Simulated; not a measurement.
# BaTiO3: response to strain

Base system: BaTiO₃ (space group R3m, No. 160; a = 5.7275 Å, c = 7.0711 Å (hexagonal axes)). Axes: x lies along a and z along c of the hexagonal cell.

Strains are applied to the cell and any free atomic positions relax within the symmetry of the strained cell (under ε_xx a mirror plane normal to x is kept, so the ions cannot shift off-centre along x); under biaxial strain the out-of-plane vector relaxes too.

Levels (PAW, earlier PAW set): PBE (420 eV, without spin-orbit coupling); r2SCAN (500 eV, no spin-orbit coupling).

The base cell above is that of PBE; each level relaxes its own structures.

Notes on the quantities. energy relative to the base: free energy F.

```tsv
case	energy relative to the base, PBE	energy relative to the base, r2SCAN
biaxial strain −0.66 %, plane normal [001], relaxed out of plane	+1.0 meV/atom	+1.2 meV/atom
biaxial strain +0.40 %, plane normal [001], relaxed out of plane	+0.4 meV/atom	+0.4 meV/atom
biaxial strain +0.77 %, plane normal [001], relaxed out of plane	+1.3 meV/atom	+1.5 meV/atom
isotropic strain +1.05 %	+3.7 meV/atom	+4.4 meV/atom
isotropic strain +1.13 %	+4.3 meV/atom	+5.1 meV/atom
isotropic strain +5.79 %	+88 meV/atom	+104 meV/atom
uniaxial strain ε_xx = +5.80 %	+26 meV/atom	+30 meV/atom
tensor shear ε_yz = −2.45 %	+3.6 meV/atom	+4.6 meV/atom
```

The two levels differ by at most about 16 meV/atom. Near ties aside, they put the cases in the same order.

Whether these cells are dynamically stable was not tested. The final runs are not spin-polarised. This is not the structure that BaTiO3 has at room temperature and ambient pressure.
